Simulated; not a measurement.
Consider GaSe in the beta-GaS type structure (space group P6_3/mmc, No. 194; layered, stacked along the Cartesian z axis).

```xyz
8
Lattice="3.7694 0.0000 0.0000 -1.8847 3.2644 0.0000 0.0000 0.0000 15.9642" Properties=species:S:1:pos:R:3 pbc="T T T"
Ga     0.0000     2.1763     2.7693
Ga     1.8847     1.0881    10.7513
Ga     1.8847     1.0881    13.1949
Ga     0.0000     2.1763     5.2128
Se     0.0000     2.1763     9.5730
Se     1.8847     1.0881     1.5909
Se     1.8847     1.0881     6.3912
Se     0.0000     2.1763    14.3733
```

Computed with an electronic-structure code, PBE-D3(BJ), PAW, cutoff 420 eV, no SOC, earlier PAW set.

For the base:

* **In-plane lattice parameter a**: 3.769 Å

One thing is altered: a free-standing slab of 3 layers (12 atoms, 4 a layer) is cut normal to the stacking axis, with 15 Å of vacuum and the in-plane cell relaxed.

### Question
How does this affect the electron mass and in-plane lattice parameter a?

### Answer
The electron mass (in plane) amounts to 0.13 mₑ (at Γ); the in-plane lattice parameter a remains 3.769 Å.

The levels and masses belong to the bands next to the band gap. Effective masses come from finite differences of ±0.01 Å⁻¹. Whether these cells are dynamically stable was not tested.
